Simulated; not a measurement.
## CdSe: band gap against strain

CdSe (zinc blende, F-43m, 29.739 Å³/atom at rest) under an equal strain ε in the (001) plane with the normal axis free, as in a coherent film. PBE in a plane-wave DFT program (PAW, default set), 420 eV, 9×9×9 Γ-centred mesh, Fermi-Dirac smearing 0.05 eV; ions are relaxed within the symmetry of each cell. Gaps are the smallest over the k-mesh and a band path, without spin-orbit coupling; in all rows the valence edge lies at Γ and the conduction edge at Γ.

Here s stands for strain and Eg for gap.

| strain (%) | gap (eV) |
|---|---|
| 0.00 | 0.494 |
| 0.50 | 0.465 |
| 1.00 | 0.436 |
| 1.50 | 0.407 |
| 3.00 | ? |

Fit Eg of the 4 rows that show it with a straight line. Means: s 0.75000, Eg 0.4505. About the means, the sum of products is -0.072500 and the sum of squares of s is 1.2500; the slope is their ratio. Least squares gives Eg = 0.4940 - 0.05800·s. Residuals (row less fit): 0.0000, 0.0000, 0.0000, 0.0000; standard error 0.0000 (degrees of freedom: 2). Over these rows the gap moves by -5.8 ± 0.03 eV per unit strain.

What does the fit predict for Eg at s = 3.00, and how far is the calculated value from it?

Eg = 0.4940 - 0.05800 × 3.0 = 0.3200 eV. The calculation gives 0.325 eV, 0.0050 eV above the prediction (3.0 % of the range of Eg in the table). The row lies outside the fitted rows, so this is an extrapolation. The fitted rows scatter only by rounding.

One order more, fitted to all 7 runs of the series, follows each within 0.001, so the miss is the next term of a smooth law. CdSe stands in this structure, whereas wurtzite is the usual form. Spin-orbit coupling is left out, which can shift this property for CdSe. Rows are the converged runs of the series near zero and its far end; series whose fitted rows scatter by over a few per cent of the range, as at a crossing or softening among them, aren't shown in this form. Most that stay on the fit to the last digits aren't either.
